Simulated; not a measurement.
We consider antifluorite Li₂S, described by G0W0@HSE06 (plane waves, hard PAW, contour deformation, complete-basis limit).

Run with largest k mesh 10×10×10 (not extrapolated in the mesh).

The cell has the measured lattice: a = 5.710 Å, b = 5.710 Å, c = 5.710 Å, α = 90.00°, β = 90.00°, γ = 90.00°.

**Question.** Give the computed band gap.

**Answer.** 
band gap: 5.66 eV (indirect)

Note: GW on a hybrid start was not checked against another program; cell and atoms aren't relaxed at this level; the gap holds a correction of +0.27 eV to the complete basis.

Static lattice: no zero-point or thermal effects.
